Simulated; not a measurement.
The starting structures come from a database of crystals and need not be the phases stable at ambient conditions.

Evanescent states of RbF (Fm-3m, rock salt, 2 atoms a cell, 22.3 Å³ an atom) along the normal of (001)

These are r2SCAN (plane waves, PAW) values and carry that method's errors.

No gap correction and no spin-orbit coupling; mid-gap is the computed energy nearest the middle.

Energies count from the valence-band top; κ is the least over a 8×8 mesh across the current.

```
E (eV)  κ (1/Å)  where
------  -------  -----
0.14      0.198      Γ
0.43      0.305      Γ
0.72      0.352      Γ
1.01      0.384      Γ
1.30      0.407      Γ
1.59          …      Γ
1.89          …      Γ
2.17          …      Γ
2.46          …      Γ
2.75          …      Γ
3.04          …      Γ
3.33          …      Γ
3.62          …      Γ
3.92          …      Γ
4.21          …      Γ
4.50          …      Γ
4.79          …      Γ
5.08      0.355      Γ
5.37      0.322      Γ
5.66      0.280      Γ
5.95      0.223      Γ
6.24      0.131      Γ
```

Question: What belongs in the gaps?

Answer: 
- 1.59, κ (1/Å): 0.424
- 1.89, κ (1/Å): 0.436
- 2.17, κ (1/Å): 0.444
- 2.46, κ (1/Å): 0.449
- 2.75, κ (1/Å): 0.451
- 3.04, κ (1/Å): 0.450
- 3.33, κ (1/Å): 0.447
- 3.62, κ (1/Å): 0.440
- 3.92, κ (1/Å): 0.431
- 4.21, κ (1/Å): 0.418
- 4.50, κ (1/Å): 0.402
- 4.79, κ (1/Å): 0.381
